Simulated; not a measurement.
Structure of amorphous silicon carbide (Si₂₄C₄₀) (periodic cell):

```xyz
64
Lattice="8.6086 0.0000 0.0000 0.0000 8.6086 0.0000 0.0000 0.0000 8.6086" Properties=species:S:1:pos:R:3 pbc="T T T"
Si     6.1609     4.3988     3.4852
Si     3.6167     1.7906     8.2801
Si     4.5308     3.5941     0.8891
Si     2.7554     1.5248     3.9780
Si     6.8914     8.4187     2.3882
Si     3.6084     6.4317     0.1194
Si     3.6145     6.6507     4.7912
Si     1.6775     7.2998     2.8791
Si     1.6781     4.2683     1.5788
Si     5.3030     2.0230     3.2999
Si     1.7776     6.8784     6.0526
Si     5.0180     5.2715     5.8417
Si     0.6629     5.1524     7.6372
Si     8.2277     5.8318     4.9943
Si     1.0112     1.0242     1.4609
Si     5.3552     7.9850     7.6146
Si     5.5257     0.6780     5.8492
Si     1.3686     3.1923     5.7112
Si     6.5397     5.6371     8.2050
Si     7.7668     8.0665     7.5349
Si     2.0114     0.4152     6.9173
Si     0.0960     0.4150     4.7309
Si     7.3513     2.6288     6.1181
Si     4.0131     0.0249     1.6213
C      6.3728     5.8719     4.5457
C      7.7880     5.5836     1.5905
C      6.8211     2.8007     4.2126
C      0.6983     2.6316     8.2815
C      4.9514     6.1993     7.4603
C      1.7494     1.6489     8.2497
C      1.5883     1.3851     5.3494
C      7.7584     2.3142     3.1247
C      4.7853     2.3634     6.8406
C      0.4736     2.7938     1.1367
C      5.5726     0.9520     1.8369
C      4.4763     0.7829     4.3890
C      0.9092     4.4298     4.4587
C      4.1866     6.6926     1.9217
C      2.4665     4.4588     7.6770
C      6.0090     3.0783     7.3322
C      2.4395     0.4158     2.5186
C      3.7358     8.5092     8.3830
C      8.0391     3.1917     2.0862
C      3.2347     4.6057     3.1292
C      0.6475     7.2803     4.4913
C      6.7053     6.5646     1.3383
C      2.9011     3.8540     6.5436
C      0.5143     5.6368     0.9383
C      3.2157     6.1161     2.9589
C      0.3116     8.1612     0.5061
C      7.4307     4.4475     2.2222
C      7.9091     6.2152     6.9609
C      4.8619     7.9402     4.3859
C      2.0309     3.9495     3.6145
C      4.2518     3.5251     6.1511
C      0.1727     3.3649     7.1223
C      4.4747     3.8041     2.7714
C      3.0675     4.6594     0.3605
C      0.8958     7.0687     1.1341
C      6.0642     3.8478     8.4598
C      7.4544     0.7390     6.0716
C      5.9641     7.1520     3.6606
C      8.2621     0.9563     3.0379
C      5.5812     6.6382     2.2578
```

Computed with PBE, scalar-relativistic without spin-orbit coupling (plane waves to 420 eV, PAW).

The cell was made by melting and quenching with the CHGNet potential and then relaxed with DFT. The hot cell started wider than the set density and was brought back towards it in steps. It is the lowest in DFT energy of 2 quenches. It is a model cell: composition and starting density were chosen by hand, and all elements were melted together. No dispersion term was used. A short ab initio anneal came between quench and relaxation. Its density started from a set value of 3.00 and ended at 3.00 g/cm³. Cooling (nominally 430 K/ps over its main leg) ran many orders faster than in experiment, which tends to leave more defects and strain. Values belong to this one cell and scatter from quench to quench. The volume was held where the preparation left it, at a PBE pressure of 8.1 GPa. Stress components on the final sampling reach 11.9 GPa. On a 2×2×2 Γ-centred mesh force components of up to 0.38 eV/Å stay, since the relaxation ran on one k-point at (1/4, 1/4, 1/4).

Bonds are counted up to Si-Si 2.66 Å, Si-C 2.24 Å, C-C 1.76 Å.

Question: Give the coordination numbers, mean bond lengths and angles.

Answer: 
The mean coordination of Si comes out as 4.46 (1 with 3, 11 with 4, 12 with 5) and the mean coordination of C is 3.62 (15 with 3, 25 with 4). The mean Si-C bond is 1.920 Å (spread 0.089 Å, 85 counted) and the mean C-C bond is 1.466 Å (spread 0.059 Å, 30 counted). The mean Si-Si bond comes out as 2.420 Å (spread 0.151 Å, 11 counted), the bond angle at Si is mean 104.6°, spread 25.2° and the bond angle at C comes out as mean 110.6°, spread 16.3°.
